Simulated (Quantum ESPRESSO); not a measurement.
# Quantum ESPRESSO run on La₄Sb₂Pb (I-42d, 14 atoms in the cell): self-consistent single point

Method of the run: LDA (PZ), GBRV 1.5 ultrasoft (LDA) pseudopotentials (plane waves; Quantum ESPRESSO 7.5).

Input as run:

```fortran
&control
 calculation = 'scf'
 outdir = './out'
 pseudo_dir = './'
 tprnfor = .true.
 tstress = .true.
/
&system
 ibrav = 7
 celldm(1) = 18.49490076
 celldm(3) = 1.0001757419
 nat = 14
 ntyp = 3
 ecutwfc = 40
 ecutrho = 200
 occupations = 'smearing'
 smearing = 'fermi-dirac'
 degauss = 0.0073499
/
&electrons
 conv_thr = 1.0d-10
 mixing_beta = 0.4
/
ATOMIC_SPECIES
La   138.9055  la_lda_v1.uspp.F.UPF
Sb   121.7600  sb_lda_v1.4.uspp.F.UPF
Pb   207.2000  pb_lda_v1.uspp.F.UPF
ATOMIC_POSITIONS angstrom
La    0.67344898    3.15476737    5.44550944
La   -1.73877263    4.22009103   -0.55110944
La   -5.56698898    1.73877263    0.55110944
La   -3.15476737    0.67344898    4.34329056
La   -5.56698898    3.15476737   -2.99830944
La   -3.15476737    4.22009103    2.99830944
La    0.67344898    1.73877263    1.89609056
La   -1.73877263    0.67344898    7.89270944
Sb   -7.34031000   -1.22338500    1.22360000
Sb   -1.22338500    7.34031000   -1.22360000
Sb   -2.44677000    1.22338500    1.22360000
Sb   -3.67015500   -2.44677000    3.67080000
Pb    0.00000000    4.89354000    2.44720000
Pb    0.00000000    0.00000000    4.89440000
K_POINTS automatic
3 3 3  0 0 0
```

The program printed (abridged):

```
     G-vector sticks info
     --------------------
     sticks:   dense  smooth     PW     G-vecs:    dense   smooth      PW
     Sum        3839    3089    841               150805   108357   15395

     bravais-lattice index     =            7
     lattice parameter (alat)  =      18.4949  a.u.
     unit-cell volume          =    3163.7513 (a.u.)^3
     number of atoms/cell      =           14
     number of atomic types    =            3
     number of electrons       =       176.00
     number of Kohn-Sham states=          106
     kinetic-energy cutoff     =      40.0000  Ry
     charge density cutoff     =     200.0000  Ry
     scf convergence threshold =      1.0E-10
     mixing beta               =       0.4000
     number of iterations used =            8  plain     mixing
     Exchange-correlation= SLA  PZ   NOGX NOGC
                           (   1   1   0   0   0   0   0)

     crystal axes: (cart. coord. in units of alat)
               a(1) = (   0.500000  -0.500000   0.500088 )
               a(2) = (   0.500000   0.500000   0.500088 )
               a(3) = (  -0.500000  -0.500000   0.500088 )

     reciprocal axes: (cart. coord. in units 2 pi/alat)
               b(1) = (  1.000000 -1.000000  0.000000 )
               b(2) = (  0.000000  1.000000  0.999824 )
               b(3) = ( -1.000000  0.000000  0.999824 )

     ./la_lda_v1.uspp.F.UPF
     Pseudo is Ultrasoft + core correction, Zval = 11.0
     Using radial grid of  995 points,  8 beta functions with:
     Q(r) pseudized with  8 coefficients,  rinner =    1.700   1.700   1.700
                                                       1.700   1.700   1.700
                                                       1.700

     ./sb_lda_v1.4.uspp.F.UPF
     Pseudo is Ultrasoft + core correction, Zval = 15.0
     Using radial grid of  891 points,  6 beta functions with:
     Q(r) pseudized with  8 coefficients,  rinner =    1.350   1.350   1.350
   [... lines left out ...]
        11        Sb     tau(  11) = (  -0.2500000   0.1250000   0.1250220  )
        12        Sb     tau(  12) = (  -0.3750000  -0.2500000   0.3750659  )
        13        Pb     tau(  13) = (   0.0000000   0.5000000   0.2500439  )
        14        Pb     tau(  14) = (   0.0000000   0.0000000   0.5000879  )

     number of k points=     6  Fermi-Dirac smearing, width (Ry)=  0.0073
                       cart. coord. in units 2pi/alat
        k(    1) = (   0.0000000   0.0000000   0.0000000), wk =   0.0740741
        k(    2) = (  -0.3333333   0.0000000   0.3332748), wk =   0.5925926
        k(    3) = (  -0.3333333   0.3333333   0.6665495), wk =   0.5925926
        k(    4) = (   0.3333333   0.3333333  -0.0000000), wk =   0.2962963
        k(    5) = (   0.0000000   0.0000000   0.6665495), wk =   0.1481481
        k(    6) = (   0.6666667   0.0000000  -0.0000000), wk =   0.2962963

     Dense  grid:   150805 G-vectors     FFT dimensions: (  80,  80,  80)

     Smooth grid:   108357 G-vectors     FFT dimensions: (  72,  72,  72)

     Initial potential from superposition of free atoms

     starting charge     171.7671, renormalised to     176.0000

     negative rho (up, down):  7.230E-01 0.000E+00
     Self-consistent Calculation

     iteration #  1     ecut=    40.00 Ry     beta= 0.40
     Davidson diagonalization with overlap
     ethr =  1.00E-02,  avg # of iterations =  2.0

     negative rho (up, down):  6.473E-01 0.000E+00

     total energy              =   -1884.25602100 Ry
     estimated scf accuracy    <       2.74570614 Ry

     iteration #  2     ecut=    40.00 Ry     beta= 0.40
     Davidson diagonalization with overlap
     ethr =  1.56E-03,  avg # of iterations =  4.5

     negative rho (up, down):  6.251E-01 0.000E+00

     total energy              =   -1884.91300454 Ry
     estimated scf accuracy    <       0.99488934 Ry

     iteration #  3     ecut=    40.00 Ry     beta= 0.40
     Davidson diagonalization with overlap
     ethr =  5.65E-04,  avg # of iterations =  2.3

     negative rho (up, down):  5.893E-01 0.000E+00

     total energy              =   -1885.00379071 Ry
     estimated scf accuracy    <       0.08422861 Ry

   [... 10 blocks of this kind left out ...]

     iteration # 14     ecut=    40.00 Ry     beta= 0.40
     Davidson diagonalization with overlap
     ethr =  7.93E-12,  avg # of iterations =  4.5

     negative rho (up, down):  5.386E-01 0.000E+00

     total energy              =   -1885.03847635 Ry
     estimated scf accuracy    <          2.5E-09 Ry

     iteration # 15     ecut=    40.00 Ry     beta= 0.40
     Davidson diagonalization with overlap
     ethr =  1.41E-12,  avg # of iterations =  8.3

     negative rho (up, down):  5.386E-01 0.000E+00
     End of self-consistent calculation

          k = 0.0000 0.0000 0.0000 ( 13571 PWs)   bands (ev):

   -22.2647 -22.2373 -22.2009 -22.1943 -22.1943 -22.1906 -22.1832 -22.1832
   -17.3282 -17.3273 -17.3265 -17.3265 -17.3255 -17.3241 -17.3241 -17.3215
   -17.3154 -17.3153 -17.3153 -17.3152 -17.3147 -17.3141 -17.3141 -17.3138
   -17.2928 -17.2923 -17.2923 -17.2921  -6.2473  -6.2317  -6.1746  -6.1746
    -6.1519  -6.1473  -6.0622  -6.0453  -5.9937  -5.9095  -5.9095  -5.8957
    -5.8460  -5.8460  -5.7776  -5.6919  -5.6854  -5.6577  -5.6577  -5.6500
    -5.6500  -5.6447  -5.6079  -5.6079  -5.1146  -5.1146  -5.1060  -5.1024
    -5.0680  -5.0381  -5.0381  -5.0324  -5.0241  -5.0026   1.4768   2.1459
     2.1459   2.2772   2.9475   2.9553   7.5444   7.5444   7.8483   8.3524
     8.5306   8.5306   8.6092   8.6263   8.7957   8.9296   8.9296   9.1478
     9.4911   9.4911   9.9199  10.4362  10.5649  10.5755  10.6127  10.6127
    10.9063  10.9100  10.9100  11.1456  11.5642  11.5744  11.9778  12.0060
    12.0060  12.0921  12.1978  12.1978  12.2058  12.2732  12.2832  12.2836
    12.4156  12.4600

          k =-0.3333 0.0000 0.3333 ( 13508 PWs)   bands (ev):

   -22.2527 -22.2355 -22.2163 -22.2119 -22.1947 -22.1894 -22.1746 -22.1735
   -17.3280 -17.3273 -17.3267 -17.3267 -17.3250 -17.3241 -17.3237 -17.3221
   -17.3155 -17.3153 -17.3151 -17.3150 -17.3146 -17.3143 -17.3141 -17.3140
   -17.2927 -17.2923 -17.2923 -17.2921  -6.2252  -6.1914  -6.1668  -6.1327
    -6.1147  -6.0947  -6.0850  -6.0380  -6.0066  -5.9814  -5.9651  -5.8536
    -5.8341  -5.7973  -5.7945  -5.7451  -5.7224  -5.6892  -5.6824  -5.6599
    -5.6560  -5.6513  -5.6314  -5.6113  -5.1132  -5.1039  -5.1023  -5.1000
    -5.0759  -5.0549  -5.0390  -5.0304  -5.0000  -4.9766   1.7396   2.0660
     2.1311   2.2221   2.8498   2.9489   7.5263   7.7198   7.8959   8.1319
     8.4443   8.5971   8.6556   8.6656   8.7810   8.8882   9.0636   9.2843
     9.3062   9.6736   9.8590   9.9806  10.0211  10.0513  10.8017  10.9068
    11.0513  11.1439  11.3435  11.4417  11.6074  11.6460  11.6633  11.8446
    11.8745  12.0885  12.1893  12.2047  12.2492  12.2862  12.3323  12.3613
    12.3861  12.4027
   [... lines left out ...]
     the Fermi energy is    10.9267 ev
!    total energy              =   -1885.03847636 Ry
   [... lines left out ...]
     atom    3 type  1   force =     0.00020028    0.00075318    0.00087980
     atom    4 type  1   force =     0.00075318   -0.00020028   -0.00087980
     atom    5 type  1   force =     0.00020028   -0.00075318   -0.00087980
     atom    6 type  1   force =     0.00075318    0.00020028    0.00087980
     atom    7 type  1   force =    -0.00020028    0.00075318   -0.00087980
     atom    8 type  1   force =    -0.00075318   -0.00020028    0.00087980
     atom    9 type  2   force =    -0.00000000   -0.00018750    0.00000000
     atom   10 type  2   force =    -0.00018750    0.00000000    0.00000000
     atom   11 type  2   force =     0.00000000    0.00018750    0.00000000
     atom   12 type  2   force =     0.00018750    0.00000000    0.00000000
     atom   13 type  3   force =    -0.00000000    0.00000000    0.00000000
     atom   14 type  3   force =    -0.00000000    0.00000000    0.00000000

     Total force =     0.003345     Total SCF correction =     0.000020

     negative rho (up, down):  5.386E-01 0.000E+00
          total   stress  (Ry/bohr**3)                   (kbar)     P=      -37.64
  -0.00025967   0.00000000  -0.00000000          -38.20        0.00       -0.00
   0.00000000  -0.00025967   0.00000000            0.00      -38.20        0.00
  -0.00000000   0.00000000  -0.00024832           -0.00        0.00      -36.53

   JOB DONE.
```

The run converged in 15 iterations.

The starting cell comes from a database of computed structures (which also holds hypothetical and non-ambient phases and stackings), without a prior relaxation at this level. With a pressure of about -4 GPa the cell is away from its equilibrium volume at this level.

Cost on one core of a shared machine: roughly 10 min.
